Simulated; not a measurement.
# YB2C2: pressure series

Consider YB2C2 (space group P4_2/mmc, No. 131; a = 3.7806 Å, c = 7.0684 Å; a cell from a computed database, its experimental status unchecked).

Cell and atoms are relaxed at each pressure.

Method: PBEsol (PAW; 420 eV plane waves; without spin-orbit coupling).

Notes on the quantities. enthalpy: H = E + PV relative to the base's energy.

| case | enthalpy | shortest interatomic distance |
|---|---|---|
| base | – | 1.417 Å |
| pressure −2 GPa | -0.13 eV/atom | 1.419 Å |
| pressure −1 GPa | -0.06 eV/atom | 1.418 Å |
| pressure 0.3 GPa | +0.02 eV/atom | 1.416 Å |
| pressure 0.7 GPa | +0.04 eV/atom | 1.416 Å |
| pressure 1.5 GPa | +0.09 eV/atom | 1.415 Å |
| pressure 3 GPa | +0.19 eV/atom | 1.413 Å |
| pressure 5 GPa | +0.31 eV/atom | 1.411 Å |
| pressure 7.5 GPa | +0.46 eV/atom | 1.408 Å |
| pressure 10 GPa | +0.61 eV/atom | 1.405 Å |

Load acts through the strain it causes; cell and atoms are relaxed under it. Stability against distortions was not tested. No other phases were tried under pressure. All final runs are without spin polarisation.
